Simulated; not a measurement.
# (Al,Ga)N: Al₃Ga₅N₈

A 16-atom cell of (Al,Ga)N started in the wurtzite structure, site fractions Al 0.375, Ga 0.625, short-range order -0.07 in the first shell of the mixed sites (0 is random, a negative value favours unlike neighbours), space group Pm at the end.

The mixing enthalpy is taken against the end members in the wurtzite type, relaxed in the same cell and mesh.

Values marked by level come from PBE (plane waves to 420 eV, PAW); HSE06 (plane waves to 420 eV, PAW). Geometries and values that name no level are of the first. No spin–orbit coupling; PBE gaps are too small against experiment. Its k-point mesh 3×4×4, Fermi–Dirac width 0.01 eV. HSE06 ran on meshes of its own (2×3×3); its edges and gaps are taken over the mesh and over extra points off it, mostly where PBE has its edges.

- volume per atom = 11.34 Å³
- Ga–N bonds = 1.965 Å on average, from 1.951 to 1.989 (20)
- Al–N bonds = 1.914 Å on average, from 1.909 to 1.924 (12)
- mixing enthalpy per site of the mixed sublattice = 13 meV
- departure of the mean lattice parameter from Vegard's line = under 0.15 %, inside the noise of the relaxations
- PBE gap over the mesh and listed points off it = 2.47 eV
- HSE06 gap (2×3×3 mesh) = 3.75 eV
- gap bowing from this cell (PBE) = 0.5 eV
- gap bowing from this cell (HSE06) = 0.5 eV

```
CELL_PARAMETERS angstrom
      6.36727     0.00000     0.00000
      0.00000     5.51322    -0.00007
      0.00000    -0.00007     5.16771
ATOMIC_POSITIONS crystal
  Al 0.00000 0.33378 0.99805
  Ga 0.50000 0.33338 0.99904
  Al 0.24828 0.83307 0.99803
  Al 0.75172 0.83307 0.99803
  Ga 0.24827 0.16564 0.49989
  Ga 0.75173 0.16564 0.49989
  Ga 0.50000 0.66927 0.49999
  Ga 0.00000 0.66606 0.49961
  N  0.00000 0.33377 0.36742
  N  0.50000 0.33341 0.38041
  N  0.24944 0.83300 0.36765
  N  0.75056 0.83300 0.36765
  N  0.24344 0.16271 0.88249
  N  0.75656 0.16271 0.88249
  N  0.50000 0.67628 0.88290
  N  0.00000 0.66519 0.88446
```
